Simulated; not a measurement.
# What biaxial strain +1.25 %, plane normal [111], relaxed out of plane does to Mg2Sn

The parent structure is Mg$_{2}$Sn (space group Fm-3m, No. 225; a = 6.8176 Å; relaxed with 0.1 eV smearing). Axes: x, y, z lie along the cube axes.

Modification: tensile biaxial strain of 1.25 % in the plane normal to [111], as in epitaxy on a mismatched substrate; the out-of-plane cell vector and the atoms relax.

The values are results of PBE, PAW, 420 eV (scalar-relativistic without spin-orbit coupling), not measurements. Γ-centred 15×15×15 mesh, Fermi–Dirac width 0.1 eV.

* **Volume per atom**: 26.90 Å³ (base 26.41 Å³)
* **Space group**: R-3m (No. 166) (base Fm-3m (No. 225))
* **Shortest interatomic distance**: 2.946 Å (base 2.952 Å)
* **Energy relative to the base (free energy F)**: +2.2 meV/atom
* **Pressure (mean of the normal stresses, compression positive)**: -0.7 GPa (base 0.0 GPa)
* **Band gap**: zero (base zero)
* **Out-of-plane strain**: -0.64 %
* **Ratio −ε⊥/ε∥**: 0.51
* **Mean in-plane stress (compression positive)**: -1.1 GPa

No phonon test of stability was made.
